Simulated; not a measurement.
MgSe, response to strain

The parent structure is MgSe in the rock salt structure (space group Fm-3m, No. 225).

```yaml
crystal:
  lattice:
    - [0.00000, 2.73663, 2.73663]
    - [2.73663, 0.00000, 2.73663]
    - [2.73663, 2.73663, 0.00000]
  atoms:
    - { symbol: Se, position: [0.00000, 0.00000, 0.00000] }
    - { symbol: Mg, position: [0.50000, 0.50000, 0.50000] }
```

Cartesian axes are those of the cell as printed.

Strains are applied to the cell and any free atomic positions relax; under biaxial strain the out-of-plane vector relaxes too.

Calculations: plane-wave PAW DFT at the r2SCAN level (unnamed code 500 eV), no spin-orbit coupling, earlier PAW set.

| biaxial strain, plane normal [001], relaxed out of plane (%) | band gap (eV) |
|---|---|
| 0 | 2.48 |
| 1.48 | 2.34 |
| 2.61 | ? |
| 4.98 | 2.09 |

Task: Fit E_g = E₀ + Dε (ε in %) to the rows shown and predict the withheld row.

Result: Least squares on the printed values gives E₀ = 2.47 eV, D = -77.1 meV per % of strain (largest residual 0.02 eV); this predicts 2.27 eV, and the run gives 2.25 eV, 0.02 lower.

Whether these cells are dynamically stable was not tested.
